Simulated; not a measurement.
# A computed series for Bi2Te2Se: pressure series

Take Bi2Te2Se (space group R-3m, No. 166; a = 4.304 Å, c = 30.843 Å (hexagonal axes); a cell from a computed database, its experimental status unchecked) as the base.

Cell and atoms are relaxed at each pressure.

Levels (PAW): r2SCAN+rVV10 (500 eV, without spin-orbit coupling); HSE06 (420 eV, no spin-orbit coupling).

Band gaps by level, all at the geometries relaxed with r2SCAN+rVV10:

```csv
case,r2SCAN+rVV10,HSE06
base,0.51 eV,0.68 eV
pressure −1 GPa,0.75 eV,0.94 eV
pressure 0.3 GPa,0.47 eV,0.64 eV
pressure 0.7 GPa,0.43 eV,[?]
pressure 1.5 GPa,0.36 eV,[?]
pressure 3 GPa,0.27 eV,[?]
pressure 5 GPa,0.19 eV,0.32 eV
pressure 10 GPa,0.09 eV,0.21 eV
```

### Question
What belongs in the blanks?

### Answer

- pressure 0.7 GPa, HSE06: 0.58 eV
- pressure 1.5 GPa, HSE06: 0.50 eV
- pressure 3 GPa, HSE06: 0.40 eV

Single points use the geometry relaxed with r2SCAN+rVV10. Spin-orbit coupling, left out here, is strong in Bi2Te2Se and inverts its band edges at Γ, so these gaps and their trend with pressure should not be read as those of the real material. Load acts through the strain it causes; cell and atoms are relaxed under it. Stability against distortions was not tested. No other phases were tried under pressure.
